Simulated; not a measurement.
Here is the system:

```
CELL_PARAMETERS angstrom
      3.03393     0.00000     0.00000
     -1.51697     2.62746     0.00000
      0.00000     0.00000     3.09691
ATOMIC_POSITIONS crystal
  Mo 0.00000 0.00000 0.00000
  P  0.66667 0.33333 0.50000
```

No spin polarisation.

A single point on MoP with a change (pressure 50 GPa), its geometry relaxed with PBE.

Level of theory: DFT with r2SCAN, PAW potentials and a 500 eV plane-wave cutoff, spin-orbit coupling left out. k-mesh 16×16×15 (Γ-centred); smearing 0.05 eV (Fermi–Dirac).

Problem. Predict the pressure and band gap.

Solution. 
```json
{
 "pressure": "48.5 GPa",
 "band_gap": "zero"
}
```

Single points use the geometry relaxed with PBE. Load acts through the strain it causes; cell and atoms are relaxed under it. Whether these cells are dynamically stable was not tested. No other phases were tried under pressure. The final runs are not spin-polarised. The cell was made from MoP (space group P-6m2, No. 187) by this change: pressure 50 GPa.
